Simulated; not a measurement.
Data:

End structure of O on the 1x1 (0001) surface of hcp Co, ferromagnetic, one in a 1x1 cell, started at the site 'hollow Co-Co-Co':

```xyz
5
Lattice="2.4929 0.0000 0.0000 -1.2465 2.1589 0.0000 0.0000 0.0000 25.5000" Properties=species:S:1:pos:R:3 pbc="T T T"
Co     1.2465     0.7196     9.7630
Co     0.0000     1.4393    11.7164
Co     1.2465     0.7196    13.7343
Co     0.0000     1.4393    15.8878
O     -1.2465     2.1589    16.9368
```

Slab: 5 atoms, 6.0 Å thick at the start under the adsorbate (thin: gaps and levels are the slab's own); k 14x14x1, smearing 0.1 eV, dipole-corrected; 2 atoms held, the rest relaxed; held to the start's symmetry, so lower structures may exist; spin-polarised, no spin-orbit, no U, no dispersion correction. At the end it is bonded to 3 Co. In PBE it is, or lies within 0.03 eV of, the lowest of the starts that converged.

A negative adsorption energy means that the adsorbate is more stable on the surface than in its reference.

Q: Estimate the change of the step from the bottom to the top vacuum level, against the clean slab that PBE run with an electronic-structure code returns for this input.

A: 1.81 eV

Q: Predict the work function of the top face from PBE.

A: 6.75 eV

Q: Estimate the adsorption energy against ½ O2(g) that PBE returns for this input.

A: -1.60 eV

Q: Predict the change of the work function from PBE.

A: 1.77 eV
